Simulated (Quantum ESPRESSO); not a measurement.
A user runs Quantum ESPRESSO on Na (Im-3m, 1 atom in the cell) and asks whether the run is sound. The aim is a self-consistent single point with DFT, PBEsol, plane waves, PseudoDojo standard norm-conserving (PBESOL) pseudopotentials.

Cell that was meant: a = 3.6807 Å, b = 3.6807 Å, c = 3.6807 Å, α = 70.53°, β = 109.47°, γ = 70.53°.

Part of the input:

```fortran
  celldm(1) = 8.0315816941
  nat = 1
  ntyp = 1
  ecutwfc = 45
  occupations = 'smearing'
  smearing = 'gauss'
  degauss = 0.0073499
```

Output, abridged:

```
     G-vector sticks info
     --------------------
     sticks:   dense  smooth     PW     G-vecs:    dense   smooth      PW
   [... lines left out ...]
                       cart. coord. in units 2pi/alat
        k(    1) = (   0.0000000   0.0000000   0.0000000), wk =   0.0058309
        k(    2) = (   0.0000000  -0.1428571   0.1428571), wk =   0.0699708
        k(    3) = (   0.0000000  -0.2857143   0.2857143), wk =   0.0699708
   [... 17 lines left out ...]

     Dense  grid:    10641 G-vectors     FFT dimensions: (  30,  30,  30)

     Initial potential from superposition of free atoms

     starting charge       8.9936, renormalised to       9.0000
     Self-consistent Calculation

     iteration #  1     ecut=    45.00 Ry     beta= 0.70

     Threshold (ethr) on eigenvalues was too large:
     Diagonalizing with lowered threshold

     total energy              =     -90.86346576 Ry
     estimated scf accuracy    <       0.03803094 Ry

     iteration #  2     ecut=    45.00 Ry     beta= 0.70

     total energy              =     -90.87190639 Ry
     estimated scf accuracy    <       0.00154149 Ry

     iteration #  3     ecut=    45.00 Ry     beta= 0.70

     total energy              =     -90.87206441 Ry
     estimated scf accuracy    <       0.00007680 Ry

     iteration #  4     ecut=    45.00 Ry     beta= 0.70

     total energy              =     -90.87206633 Ry
     estimated scf accuracy    <       0.00000099 Ry

     iteration #  5     ecut=    45.00 Ry     beta= 0.70
     End of self-consistent calculation

     the Fermi energy is     1.4535 ev

!    total energy              =     -90.87206652 Ry
     estimated scf accuracy    <          1.4E-09 Ry
     smearing contrib. (-TS)   =      -0.00025785 Ry
     internal energy E=F+TS    =     -90.87180867 Ry

     convergence has been achieved in   5 iterations

     Forces acting on atoms (cartesian axes, Ry/au):

     atom    1 type  1   force =     0.00000000    0.00000000    0.00000000

     Total force =     0.000000     Total SCF correction =     0.000000

          total   stress  (Ry/bohr**3)                   (kbar)     P=     -996.68
  -0.00677529   0.00000000  -0.00000000         -996.68        0.00       -0.00
   0.00000000  -0.00677529   0.00000000            0.00     -996.68        0.00
  -0.00000000   0.00000000  -0.00677529           -0.00        0.00     -996.68

   JOB DONE.
```

Task: Is this run sound? If not, what is wrong?

Result: The run is not sound. The fault is an energy in the wrong unit. A bare number is read in the key's own unit, and eV, Ry (13.6 eV) and Ha (27.2 eV) lie far apart, so the setting ends up far from the one that was meant. To fix it, convert the value to the unit that the key expects. The run converged in 5 iterations without an error; against the sound input the free energy rises by 5.34 eV/atom and the pressure goes from -0.39 to -99.67 GPa.

An input that runs soundly differs in these lines (not the only fix; some lines may just follow from the change or write a value another way):
```diff
-  ecutwfc = 45
+  ecutwfc = 90
```

With that input, the run converged in 5 iterations: free energy E − TS -1241.7161 eV; Fermi level (on the code's own zero) 1.45 eV; pressure -0.39 GPa (DFT, PBEsol, plane waves, PseudoDojo standard norm-conserving (PBESOL) pseudopotentials).

On the sound input: the starting cell comes from a database of computed structures (which also holds hypothetical and non-ambient phases and stackings), without a prior relaxation at this level. Its lattice was rescaled by a random factor within 2.5 % of one.
